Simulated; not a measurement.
Calculation: PBE-D3(BJ) (plane waves to 420 eV, PAW). Each barrier is the saddle point's height over the relaxed start (climbing-image NEB, finished by a saddle search where needed); no vibrational corrections are included. Cells are small and meshes coarse, so shifts of a tenth of an eV or more with better settings are possible. Spin is allowed only where an open shell was expected (on metallic slabs mostly not); no spin-orbit coupling or Hubbard U; saddle order mostly unchecked; each end was relaxed from one prepared geometry.

Reference case. The slab is Si(100) 2x1 dimer surface, one row of 4 dimers, 5 layers, bottom layer H-capped and fixed, every top atom capped by H; cell 7.7 x 15.3 Å; two neighbouring H replaced by OH; the lower dihydride is canted and the layers over it are shifted sideways by a few tenths of an Å, alike in all states. The reaction: the surface fragment of TMI exchanges a second ligand with a neighbouring O-H group, starting from the surface left by an earlier step (TMI exchanges a ligand with a surface O-H group and alkane forms), after CH4 has left. Result: barrier 0.98 eV, reaction energy -0.14 eV.

Task: Now the reagent changes on the same surface: the surface fragment of DMZ exchanges a second ligand with a neighbouring O-H group, starting from the surface left by an earlier step (DMZ exchanges a ligand with a surface O-H group and alkane forms), after CH4 has left. How do the barrier and the reaction energy move against the reference?

Result: The barrier increases by 0.19 eV and the reaction energy falls by 0.08 eV: barrier 1.16 eV, reaction energy -0.22 eV.

Task: Now the reagent changes on the same surface: the surface fragment of HfCl4 exchanges a second ligand with a neighbouring O-H group, starting from the surface left by an earlier step (HfCl4 exchanges a ligand with a surface O-H group and HCl forms), after HCl has left. How do the barrier and the reaction energy move against the reference?

Result: The barrier falls by 0.22 eV and the reaction energy goes up by 0.45 eV: barrier 0.76 eV, reaction energy +0.31 eV.

Here TMI is trimethylindium; DMZ is dimethylzinc.
